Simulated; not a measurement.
Functionals compared on the (111)B surface of zinc-blende GaAs, As-terminated, OH on every top atom (bottom of the slab: 3 H on 4 bottom sites), in the program (plane waves, PAW). The structure was relaxed with PBE; the other rows are single points on it. Cutoff 420 eV (500 eV for r2SCAN).

Slab: 43 atoms, 14.8 Å thick at the start with caps and adatoms; k 3x3x1, smearing 0.025 eV, dipole-corrected; 8 atoms held, the rest relaxed; no symmetry held; spin-polarised, no spin-orbit, no U. The slab shows no gap on its mesh. The starting moment vanished. It is one candidate, not shown to be the stable structure of the face. These notes are the PBE run's. r2SCAN: The program's check for a lower electronic state was not made.

```csv
functional,work function of the top face (eV),rough cost of the single point
PBE,3.33,–
r2SCAN,3.18,about 40 core-minutes (a rough figure)
```

The program is an electronic-structure code.
